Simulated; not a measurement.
## 4 layers of BP-ML, started at parallel, no shift (BP-ML is planar boron phosphide; facing B atop B and P atop P, which symmetry holds and which is mostly a maximum against sliding; BP-ML a predicted or substrate-bound sheet, here free)

The numbers are results of PBE+D3(BJ) (plane waves to 420 eV, PAW), not measurements. No spin–orbit coupling; PBE gaps are too small against experiment. Its k-point mesh 12×12×1, Fermi–Dirac width 0.01 eV. A dipole correction is on.

- gap between facing atomic planes = 3.99, 3.96, 4.00 Å
- step of the vacuum level across the stack (top less bottom) = 0.00 eV
- highest filled to lowest empty level at K = 0.17 eV. This is no band gap: the order is inverted there (the filled level mostly on B, the empty one mostly on P), so the bands should cross close to K, between the mesh points, and leave a semimetal in PBE
- these two levels at K, filled and empty, under the vacuum level of the lower face = 4.74 and 4.57 eV

```yaml
crystal:
  lattice:
    - [3.20577, 0.00000, 0.00000]
    - [-1.60289, 2.77628, 0.00000]
    - [0.00000, 0.00000, 28.05000]
  atoms:
    - { symbol: B, position: [0.33333, 0.66667, 0.28698] }
    - { symbol: P, position: [0.66667, 0.33333, 0.28712] }
    - { symbol: B, position: [0.33333, 0.66667, 0.42927] }
    - { symbol: P, position: [0.66667, 0.33333, 0.42928] }
    - { symbol: B, position: [0.33333, 0.66667, 0.57053] }
    - { symbol: P, position: [0.66667, 0.33333, 0.57052] }
    - { symbol: B, position: [0.33333, 0.66667, 0.71322] }
    - { symbol: P, position: [0.66667, 0.33333, 0.71308] }
```
